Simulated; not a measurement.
Consider MgTe in the zinc blende structure (space group F-43m, No. 216; a = 6.5094 Å). Axes: x, y, z lie along the cube axes.

Method: PBE/PAW, no SOC.

Now apply this change: the cell is stretched by 1.00 % along z with no lateral relaxation, atoms relaxed at fixed cell.

### Question
Predict the stress tensor and what it implies for the stiffness.

### Answer
Stress of the strained cell less that of the base (GPa, compression positive):
```
  -0.28    0.00    0.00
   0.00   -0.28    0.00
   0.00    0.00   -0.44
```

Then −Δσ_ii/ε with ε = 0.0100 gives relaxed-ion elastic constants: C33 ≈ 44 GPa, C13 ≈ 28 GPa and C23 ≈ 28 GPa.

Whether these cells are dynamically stable was not tested.
